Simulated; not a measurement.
For Pd (model structure, started from the simple cubic type, Pm-3m, No. 221, 1 atoms in the cell), LDA (PAW) gives:

| Item | Value |
|---|---|
| equilibrium lattice constant a | 2.539 Å |
| bulk modulus B0 | 167 GPa |
| cohesive energy | 4.45 eV/atom |

**Question.** What does r²SCAN (PAW) give for the same quantities?

**Answer.** 
- lattice constant a: 2.588 Å (goes up by 1.9 %)
- bulk modulus: 137 GPa (decreases by 18 %)
- cohesive energy: 3.60 eV/atom (drops by 0.85 eV/atom)

Changes are worked out from the printed values.

Unless a cell is named, each level is at its own relaxed cell (LDA 16.36, r²SCAN 17.33 Å³/atom).

The crystal itself was run without spin with LDA, r²SCAN; a magnetic state was not tried in these runs.

Caveats: the bulk modulus is −V dP/dV from two relaxed cells at ±2 % in volume (LDA, r²SCAN). The program's density-functional and Hartree–Fock values are scalar-relativistic unless marked +SOC, with PAW data made under PBE.

A model structure was made by putting elements into a prototype or built by hand; it is no filed structure, need not be a known phase, and can be a saddle point held by its symmetry.

The program is a code for electronic structure.
